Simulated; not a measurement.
This concerns the formation energy of GaSi6P (Pmm2) from the elements. Reaction: P (black phosphorus) + Ga (Cmce) + 6 Si (diamond) → GaSi6P (Pmm2). Negative: the products are lower in energy. The value is per atom of the solid.

GaSi6P (Pmm2), 8 atoms in the cell; this is a structure built by hand that this text hasn't matched to a measured one, k-point mesh 10×6×6 on the run's own vectors.
```
CELL_PARAMETERS angstrom
     -3.83235     0.00000     0.00000
      0.00000     0.00000    -5.42817
      0.00000    -7.67401     0.00000
ATOMIC_POSITIONS crystal
  Ga 0.00000 0.00779 0.00000
  P  0.50000 0.26753 0.00000
  Si 0.50000 0.50028 0.25075
  Si 0.00000 0.74849 0.24994
  Si 0.00000 0.98850 0.50000
  Si 0.50000 0.23864 0.50000
  Si 0.50000 0.50028 0.74925
  Si 0.00000 0.74849 0.75006
```

P (black phosphorus, Cmce), 4 atoms in the cell, k-point mesh 10×8×10 on the run's own vectors. Conventional cell: a = 3.323 Å, b = 10.194 Å, c = 4.161 Å, α = 90.00°, β = 90.00°, γ = 90.00°.

Ga (Cmce), 4 atoms in the cell, k-point mesh 16×16×14 on the run's own vectors. Conventional cell: a = 4.512 Å, b = 7.630 Å, c = 4.507 Å, α = 90.00°, β = 90.00°, γ = 90.00°.

Si (diamond, Fd-3m), 2 atoms in the cell, k-point mesh 10×10×10 on the run's own vectors. Conventional cell: a = b = c = 5.4214 Å, α = β = γ = 90.00°.

Plane-wave PAW calculations with the program, its default PAW set, cutoff 420 eV, 500 eV for r2SCAN. The structures are at rest with PBE+D3(BJ); other levels are single points on them. HSE06 runs on coarser k-point meshes, mended by the PBE difference between the two meshes. Some cells are metallic or hold partly filled levels, where a hybrid on a coarse mesh is less sure. Neutral cells; Fermi-Dirac smearing of at most 0.10 eV in the solids, energies taken to zero width. The lattices are those relaxed with PBE+D3(BJ), so at other levels the solids can be strained, which adds to the spread. A dispersion term (D3(BJ), or D4 for r2SCAN) was computed beside these levels and is taken off wherever the name lacks it. Nuclei at rest; no vibrational terms. Cells are local rest points, mostly with their start's symmetry.

Task: Give the value at the level PBE.

Result: -0.07 eV/atom, for P (black phosphorus) + Ga (Cmce) + 6 Si (diamond) → GaSi6P (Pmm2).

Task: What do the other levels give, and how wide is the spread?

Result: 
```tsv
Level	value (eV/atom)	less PBE
PBE+D3(BJ)	-0.06	0.01
r2SCAN+D4	-0.09	-0.02
HSE06	-0.08	-0.01
```

The levels shown span 0.03 eV/atom, from r2SCAN+D4 (-0.09) to PBE+D3(BJ) (-0.06).
